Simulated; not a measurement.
DFT, LDA, plane waves, its soft PAW files of 3 December, spin-polarised: Ce3(Al2Si3)2, long cell, atoms displaced (from the phase in space group 164, mp-29113) (Al8Si12Ce6), 26 atoms, spin-polarised from a ferromagnetic start (1 μB on Ce). Basis and mesh were picked for this test and aren't claimed converged.

```
Item                                                                 Value
---------------------------------------  ---------------------------------
cell                                     4.16, 4.16, 35.34 Å; 90, 90, 120°
distance to the nearest atom                                2.37 to 2.99 Å
task                                                          single point
k mesh                                                               4×4×1
hamiltonian.xc                                                         lda
kind of files                                                          paw
scf.occupations.method                                         fermi_dirac
scf.occupations.width                                              0.05 eV
output.forces                                                         true
magnetization.spin_polarized                                          true
binding of workers (--pin)                                             off
k-point pools (--kpoint-pools)                                           1
memory maximum (--max-ram)                                            8GiB
accuracy                                                  medium (default)
basis.precision                                             auto (default)
basis.xc_grid                                                  1 (default)
scf.eigensolver.kind                                        auto (default)
scf.convergence.dr2_threshold                              1e-07 (default)
scf.lower_state_search                                     light (default)
k-points after symmetry (for each spin)                                 10
bands at the start                                                     125
electrons                                                              144
plane waves at Γ                                                     10253
cutoff (eV)                                                            420
FFT grid                                                         30×30×240
symmetry operations                                                      1
```

One run each.

All on 4 threads. Base settings, kept where nothing else is said: scf.mixing.algorithm = auto (default), scf.mixing.preconditioner = auto (default) (scf.mixing.beta not set). The settings tried:
- the base settings
- scf.mixing.algorithm = broyden
- scf.mixing.preconditioner = resta
- scf.mixing.algorithm = broyden, scf.mixing.beta = 0.1
- scf.mixing.algorithm = msr1
- scf.mixing.preconditioner = none
- scf.mixing.preconditioner = kerker
- scf.mixing.algorithm = broyden, scf.mixing.preconditioner = kerker
- scf.mixing.algorithm = anderson
- scf.mixing.preconditioner = kerker_dos
- scf.mixing.algorithm = broyden, scf.mixing.preconditioner = none
- scf.mixing.preconditioner = local_kerker
- scf.mixing.preconditioner = ldos
- scf.mixing.algorithm = broyden, scf.mixing.beta = 0.3

Q: Name the extremes by SCF iterations: fewest, most, and any that don't converge.

A: Fewest SCF iterations, with those close behind: scf.mixing.preconditioner = kerker_dos (19); the base settings (22); scf.mixing.algorithm = msr1 (22); scf.mixing.preconditioner = kerker (22). Most among those that reach the base run's result: scf.mixing.algorithm = broyden, scf.mixing.preconditioner = none (89). All converged. In the base run the program took: scf.mixing.algorithm MSR1, scf.eigensolver.kind band_cg, --slots 4.

```
setting                                                             SCF iterations  applications of H to a band                               end
------------------------------------------------------------------  --------------  ---------------------------  --------------------------------
scf.mixing.preconditioner = kerker_dos                                          19                        91153                         converged
the base settings                                                               22                       102083                         converged
scf.mixing.algorithm = msr1                                                     22                       102083                         converged
scf.mixing.preconditioner = kerker                                              22                       102083                         converged
scf.mixing.algorithm = broyden                                                  26                       117361  converged, no check of stability
scf.mixing.algorithm = anderson                                                 26                       115513  converged, no check of stability
scf.mixing.algorithm = broyden, scf.mixing.preconditioner = kerker              26                       117361  converged, no check of stability
scf.mixing.algorithm = broyden, scf.mixing.beta = 0.3                           26                       117361  converged, no check of stability
scf.mixing.preconditioner = ldos                                                31                       140406                         converged
scf.mixing.preconditioner = local_kerker                                        42                       163812                         converged
scf.mixing.preconditioner = none                                                57                      1153266  converged, no check of stability
scf.mixing.preconditioner = resta                                               57                      1153266  converged, no check of stability
scf.mixing.algorithm = broyden, scf.mixing.beta = 0.1                           57                       205992  converged, no check of stability
scf.mixing.algorithm = broyden, scf.mixing.preconditioner = none                89                       465327  converged, no check of stability
```

12 planned settings were not run, for want of time.

Keys are those of the program.
